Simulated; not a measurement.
# What Se → H does to InSe

Consider InSe in the beta-GaS type structure (space group P6_3/mmc, No. 194; a = 4.016 Å, c = 16.926 Å; layered, stacked along the Cartesian z axis).

Now apply this change: H takes the place of Se on all its sites, then cell and atoms are relaxed.

All numbers come from r2SCAN+rVV10 (PAW, no SOC), earlier PAW set. Settings: 15×15×4 k-points, 0.05 eV Fermi–Dirac smearing, for the changed cell.

| quantity | base | changed | shift |
|---|---|---|---|
| volume per atom | 29.56 Å³ | 16.87 Å³ | -12.685 Å³ |
| density | 5.44 g/cm³ | 5.70 g/cm³ | +0.26 g/cm³ |
| lattice parameter a | 4.016 Å | 3.591 Å | -0.4256 Å |
| c/a ratio | 4.215 | 3.367 | -0.848 |
| space group | P6_3/mmc (No. 194) | P6_3/mmc (No. 194) | – |
| shortest interatomic distance | 2.643 Å | 2.180 Å | -0.4636 Å |
| band gap | 0.85 eV | zero | – |

Stability against distortions was not tested. As relaxed here, InH is a hypothetical phase, not in the database extracts checked. All final runs are without spin polarisation. InH changed shape or symmetry markedly on relaxing and may have left the parent's structure type.
